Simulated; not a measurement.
Start from MoTe2 in the 2H-MoS2 type structure (space group P6_3/mmc, No. 194; a = 3.542 Å, c = 14.182 Å; layered, stacked along the Cartesian z axis).

It is then changed as follows: the layers are restacked (two layers a cell, second shifted by (a₁+a₂)/3, start P-6m2; shifts [u, v] are in units of the layer's in-plane vectors (at 120° in hexagonal layers), while a₁, a₂ are such vectors taken at 60°) and relaxed.

Levels (PAW): r2SCAN+rVV10 (500 eV, no spin-orbit coupling); HSE06 (420 eV, no spin-orbit coupling).

The geometry is relaxed with r2SCAN+rVV10.

| Property | Result |
|---|---|
| r2SCAN+rVV10 band gap | 0.91 eV |

With HSE06 at the same geometry, the band gap goes up by 0.33 eV (0.91 eV → 1.24 eV).

Single points use the geometry relaxed with r2SCAN+rVV10. HSE06 was sampled on its mesh, a few special points and the semilocal edge points, so its gap is an upper bound. Spin-orbit coupling, missing from the scalar runs, can matter with Te. Whether these cells are dynamically stable was not tested. No dispersion term is included in some or all runs, though the crystal is layered or molecular.
